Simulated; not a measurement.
For TeO₂ (P2₁2₁2₁, No. 19), LDA (plane waves, PAW) gives:

```
Property                                Value
-----------------------------  --------------
equilibrium volume per atom     13.97 Å³/atom
bulk modulus B0                      29.8 GPa
cohesive energy                  4.92 eV/atom
band gap at the measured cell         2.89 eV
formation enthalpy             -1.280 eV/atom
```

Question: What does r²SCAN (PAW) give for the same quantities?

Answer: 
- equilibrium volume per atom: 15.85 Å³/atom (goes up by 13 %)
- bulk modulus: 27.5 GPa (falls by 7.7 %)
- cohesive energy: 3.71 eV/atom (falls by 1.21 eV/atom)
- band gap at the measured cell: 3.34 eV (goes up by 0.45 eV)
- formation enthalpy: -1.058 eV/atom (moves by +0.222 eV/atom)

For comparison: equilibrium volume per atom 15.13 Å³/atom (measured, 296 K, copied from a table, unchecked, no zero-point or thermal correction; as tabulated in doi:10.1107/S2414314617017576).

Changes are worked out from the printed values.

Unless a cell is named, each level is at its own relaxed cell (LDA 13.97, r²SCAN 15.85 Å³/atom).

Levels without +SOC leave out spin–orbit coupling, which shifts energies and cells of such heavy elements.

Spin–orbit coupling is included only where a level's name says +SOC; with heavier elements it mostly lowers gaps and can invert bands. Density-functional gaps are differences of (generalised) Kohn–Sham levels.

The program's density-functional and Hartree–Fock values are scalar-relativistic unless marked +SOC, with PAW data made under PBE.
